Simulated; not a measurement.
**Fe2O3, response to strain**

The reference is Fe2O3 in the corundum structure (space group R-3c, No. 167; a = 4.7736 Å, c = 13.3117 Å (hexagonal axes); ferromagnetic, low-spin). Axes: x lies along a and z along c of the hexagonal cell.

Strains are applied to the cell and any free atomic positions relax; under biaxial strain the out-of-plane vector relaxes too; under stress the whole cell relaxes.

The values are results of PBE (PAW, no spin-orbit coupling), earlier PAW set, not measurements.

Notes on the quantities. energy relative to the base: free energy F; pressure: mean of the normal stresses, compression positive.

| variant | energy relative to the base | pressure | shortest interatomic distance | largest site moment |
|---|---|---|---|---|
| base | 0 meV/atom | 0.0 GPa | 189.5 pm | 0.86 μB |
| biaxial strain +0.47 %, plane normal [001], relaxed out of plane | +0.4 meV/atom | -1.0 GPa | 189.9 pm | 0.86 μB |
| biaxial strain +1.75 %, plane normal [001], relaxed out of plane | +5.6 meV/atom | -3.9 GPa | 191.0 pm | 0.87 μB |
| uniaxial strain ε_zz = +1.46 % | +2.1 meV/atom | -3.7 GPa | 190.5 pm | 0.87 μB |
| uniaxial stress, 8 GPa compression along z | +7.9 meV/atom | – | 189.2 pm | 0.86 μB |

Beyond what the load breaks, stability against distortions was not tested. No Hubbard U is applied and the magnetic state is the run's own: a low-spin ferromagnet with about 0.9 μB on each Fe. Real Fe2O3 in this structure is a high-spin antiferromagnetic insulator with much larger moments and a larger cell, so the lengths, energies and stresses here belong to the low-spin state and not to real hematite. The antiferromagnetic order would fit in the same cell but was not run here.
